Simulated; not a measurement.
The parent structure is MgSe in the rock salt structure (space group Fm-3m, No. 225; a = 5.472 Å).

Structures relaxed with r2SCAN (PAW; 500 eV plane waves; scalar-relativistic without spin-orbit coupling).

Base:

Simulated powder pattern, Mo Kα, λ = 0.71073 Å (kinematic, ideal powder, no thermal factors, no anomalous dispersion; the 10 strongest lines at most, above 2 %, up to 2θ = 40°):

| 2θ (°) | I/Imax (%) | hkl |
|---|---|---|
| 12.92 | 50 | (111) |
| 14.92 | 100 | (200) |
| 21.17 | 77 | (220) |
| 24.88 | 26 | (311) |
| 26.00 | 28 | (222) |
| 30.11 | 13 | (400) |
| 32.89 | 11 | (331) |
| 33.77 | 37 | (420) |
| 37.10 | 27 | (422) |
| 39.44 | 8.7 | (511) |

After one change:

Simulated powder pattern, Mo Kα, λ = 0.71073 Å (kinematic, ideal powder, no thermal factors, no anomalous dispersion; the 10 strongest lines at most, above 2 %, up to 2θ = 40°):

```tsv
2θ (°)	I/Imax (%)
12.54	50
14.49	100
20.54	78
24.14	26
25.23	29
29.21	14
31.90	12
32.75	38
35.98	27
38.25	8.8
```

Q: What was done to the base?
A. isotropic strain +1.50 %
B. isotropic strain +1.00 %
C. isotropic strain +3.00 %
D. isotropic strain +0.50 %

A: C, isotropic strain +3.00 %. Its volume per atom is 22.38 Å³ against 20.48 Å³, and its space group is Fm-3m (No. 225).

Stability against distortions was not tested.
